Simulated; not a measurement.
# KI: band gap against strain

KI (rock salt, Fm-3m, 46.315 Å³/atom at rest) under an equal strain ε in the (001) plane with the normal axis free, as in a coherent film. PBE in a plane-wave DFT program (PAW, default set), 420 eV, 8×8×8 Γ-centred mesh, Fermi-Dirac smearing 0.05 eV; ions are relaxed within the symmetry of each cell. Gaps are the smallest over the k-mesh and a band path, without spin-orbit coupling; in all rows the valence edge lies at Γ and the conduction edge at Γ.

Here s stands for strain and Eg for gap.

| strain (%) | gap (eV) |
|---|---|
| 0.00 | 3.855 |
| 0.50 | 3.837 |
| 1.00 | 3.819 |
| 1.50 | 3.801 |
| 3.00 | ? |

Task: Fit Eg against s with a straight line, and predict the withheld value at s = 3.00.

Result: Means: s 0.75000, Eg 3.8280. About the means, the sum of products is -0.045000 and the sum of squares of s is 1.2500; the slope is their ratio. Least squares gives Eg = 3.8550 - 0.03600·s. Residuals (row less fit): 0.0000, 0.0000, 0.0000, 0.0000; standard error 0.0000 (degrees of freedom: 2). Over these rows the gap moves by -3.6 ± 0.03 eV per unit strain. At the withheld row, Eg = 3.8550 - 0.03600 × 3.0 = 3.7470 eV. The calculation gives 3.748 eV, 0.0010 eV above the prediction (0.9 % of the range of Eg over all rows, the withheld one included). The row lies outside the fitted rows, so this is an extrapolation. The fitted rows scatter only by rounding.

Spin-orbit coupling is left out, which can shift this property for KI. Rows are the converged runs of the series near zero and its far end; series whose fitted rows scatter by over a few per cent of the range, as at a crossing or softening among them, aren't shown in this form. Most that stay on the fit to the last digits aren't either.
